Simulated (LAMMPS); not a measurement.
Consider a melt made from BN (zinc blende), 1000 atoms, at 4160 K and 2 GPa, brought to that temperature within a few picoseconds in molecular dynamics.

Level of theory: classical MD, pair style extep, file BN.extep, run in LAMMPS.

### Question
Give the state found, the first peak of g(r), N-N, the most common B-B-B angle, the first peak of g(r), B-N as this potential yields it.

### Answer
state found: slow or partial motion within 60 ps, no clear phase; first peak of g(r), N-N: 1.40 Å, height 2.4; most common B-B-B angle: at the 3° bin centred on 58.5°, after smoothing over three bins (mean of all 81°); first peak of g(r), B-N: 1.43 Å, height 4.7.

Caution: enthalpy drifts during the constant-pressure average: a transition or slow ageing; fluctuation values are void. Caution: the potential was made for hexagonal BN and its defects, so a melt lies outside its intended use.
